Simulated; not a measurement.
Start from ZrO2 (space group Pca2_1, No. 29; a = 5.2566 Å, b = 5.0501 Å, c = 5.0704 Å). Axes: x, y, z lie along a, b, c of the conventional cell.

Level of theory: PBEsol, no SOC.

Strains are applied to the cell and any free atomic positions relax; under biaxial strain the out-of-plane vector relaxes too.

One change was made to it. Results:

The energy goes up by 9.6 meV/atom; the band gap drops by 0.06 eV to 3.80 eV; the valence-band top at Γ (three highest levels, from the VBM) goes from 0.00, -0.11, -0.25 eV to 0.00, -0.13, -0.28 eV; the pressure (mean of the normal stresses, compression positive) rises by 1.00 GPa (-0.01 GPa → 0.99 GPa).

Question: Name the change that was made.
A) tensor shear ε_xz = −3.84 %
B) tensor shear ε_xz = −2.85 %
C) tensor shear ε_xy = +0.41 %
D) biaxial strain −0.79 %, plane normal [001], relaxed out of plane
E) biaxial strain +0.35 %, plane normal [001], relaxed out of plane

Answer: B, tensor shear ε_xz = −2.85 %. For comparison, the energy relative to the base in the other runs: tensor shear ε_xz = −3.84 % gives +17 meV/atom; tensor shear ε_xy = +0.41 % gives +0.3 meV/atom; biaxial strain −0.79 %, plane normal [001], relaxed out of plane gives +2.0 meV/atom; biaxial strain +0.35 %, plane normal [001], relaxed out of plane gives +0.4 meV/atom.

No phonon test of stability was made. This is not the structure that ZrO2 has at room temperature and ambient pressure.
